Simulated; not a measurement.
Base system: MgS in the rock salt structure (space group Fm-3m, No. 225; a = 5.1817 Å).

Now apply this change: Ba takes the place of Mg on all its sites, then cell and atoms are relaxed.

Levels (PAW, earlier PAW set): PBEsol (420 eV, no SOC); r2SCAN (500 eV, scalar-relativistic without spin-orbit coupling); HSE06 (420 eV, scalar-relativistic without spin-orbit coupling); PBEsol+SOC (420 eV, spin-orbit coupling included); HSE06+SOC (420 eV, spin-orbit coupling included).

One geometry, relaxed with PBEsol, under each level:

Notes on the quantities. hole mass: degenerate bands, along [100].

The valence-band top lists the three highest levels at Γ (Kramers pairs under SOC), from the VBM.

| level | band gap | lowest conduction level above the VBM at special points | valence-band top at Γ | electron mass | hole mass | pressure |
|---|---|---|---|---|---|---|
| PBEsol | 2.04 eV | X 2.04 eV; U 3.23 eV; K 3.23 eV; Γ 3.63 eV | 0.00, 0.00, 0.00 eV | 1.3 mₑ along k, 0.32 mₑ across (at X) | 0.21, 2.6, 2.6 mₑ (at Γ) | 0.00 GPa |
| r2SCAN | 2.51 eV | X 2.51 eV; U 3.72 eV; K 3.72 eV; Γ 4.40 eV | – | 1.2 mₑ along k, 0.33 mₑ across (at X) | 0.23, 2.8, 2.8 mₑ (at Γ) | 2.15 GPa |
| HSE06 | ___ | ___ | – | – | – | – |
| PBEsol+SOC | 1.99 eV | X 1.99 eV; U 3.18 eV; K 3.18 eV; Γ 3.58 eV | 0.00, 0.00, -0.15 eV | 1.3 mₑ along k, 0.32 mₑ across (at X) | 0.29, 2.8 mₑ (at Γ) | -0.01 GPa |
| HSE06+SOC | ___ | ___ | ___ | – | – | – |

Problem. Give the withheld HSE06 and HSE06+SOC results.

Solution. 
- HSE06, band gap: 3.07 eV
- HSE06, lowest conduction level above the VBM at special points: X 3.07 eV; U 4.32 eV; K 4.32 eV; Γ 4.81 eV
- HSE06+SOC, band gap: 3.02 eV
- HSE06+SOC, lowest conduction level above the VBM at special points: X 3.02 eV; U 4.26 eV; K 4.26 eV; Γ 4.76 eV
- HSE06+SOC, valence-band top at Γ: 0.00, 0.00, -0.16 eV

Single points use the geometry relaxed with PBEsol. Their cutoffs differ, which shifts pressures a little. The hybrid gap comes from the SCF mesh plus the semilocal run's edge points and a few special points and is an upper bound. The spin-orbit shifts are approximate. Masses are band curvatures over ±0.01 Å⁻¹ around the edge. Along k means along the line from Γ to the band edge. No phonon test of stability was made.
